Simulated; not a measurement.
AlP under load (space group Imm2), the program with r2SCAN with spin-orbit coupling, rigid bands. Condition of this run: uniaxial stress along [110] of -2 GPa (compression positive) (the target of the relaxation). Band gap 1.81 eV, N_c = 6.48e18 cm⁻³ and N_v = 2.77e19 cm⁻³ at 300 K, conductivity masses along y (a = (0.02, 2.76, 2.72) Å; b = (2.76, 0.02, 2.72) Å; c = (2.78, 2.78, 0.00) Å) of 0.275 mₑ (electrons) and 0.660 mₑ (holes). Take k_BT = 0.02585 eV.

Find the intrinsic carrier density and the intrinsic Fermi level.

n_i = √(N_c N_v) exp(−E_g/2k_BT) = 1.34e19 × exp(−35.01) = 8.4e3 cm⁻³. The level lies (k_BT/2) ln(N_v/N_c) = 19 meV from mid-gap (positive towards the conduction band). Each 0.1 eV added to the gap lowers n_i by a factor of 6.9.

A film of it is 5 nm thick, with its normal along the direction named. Estimate the confinement energies in an infinite well.

ħ²π²/(2m t²) = 0.376 eV·nm²/(m/mₑ × t²) gives 54.7 meV for electrons and 22.8 meV for holes, so the gap would widen to about 1.89 eV. Finite barriers and nonparabolic bands lower this, and with several valleys or bands the heaviest mass along the normal sets the lowest level, not this average.

What thermal injection velocity √(2k_BT/πm) limits a ballistic channel along the direction named?

1.03e7 cm/s for electrons and 6.62e6 cm/s for holes, a ratio of √(m_h/m_e) = 1.55, for dilute carriers.

Rigid bands with the computed gap; masses take one relaxation time for all states.
